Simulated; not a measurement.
Lattice thermal conductivity (direction average) of CdS in the wurtzite structure from a three-phonon Boltzmann calculation with natural isotopes, DFT at the LDA level; third-order constants from a 72-atom supercell out to 5.3 Å, harmonic mesh 6×6×2, k mesh 6×6×4, scattering mesh 15×15×9. Dynamical quadrupoles are not included, which affects long acoustic waves in this non-centrosymmetric crystal.

| T (K) | κ (W/m/K) |
|---|---|
| 200 | 30.7 |
| 250 | 24.6 |
| 300 | 20.6 |
| 400 | 15.7 |
| 500 | 12.7 |
| 600 | 10.7 |
| 800 | 8.20 |
| 1000 | ? |

Question: Fit a power law y = A x^b to κ (y) against T (x) over the rows shown, predict the withheld row, and say how far to trust it.

Answer: With u = ln x and v = ln y, the means are 5.973 and 2.775, Σ(u−ū)(v−v̄) = -1.404 and Σ(u−ū)² = 1.476, so the slope is -0.951 and the intercept 8.456. The largest residual of the fit is 0.24. At x = 1000 it predicts 6.59; the computed value is 6.65, so the extrapolation misses by -0.06 (-0.9 %). The form of the fit is imposed, not derived, and one withheld row is a single test of it.

Supercell, cutoff and meshes were set by a common rule and not converged for this crystal in particular.

No phase change or melting is allowed for: the numbers belong to this structure as given.
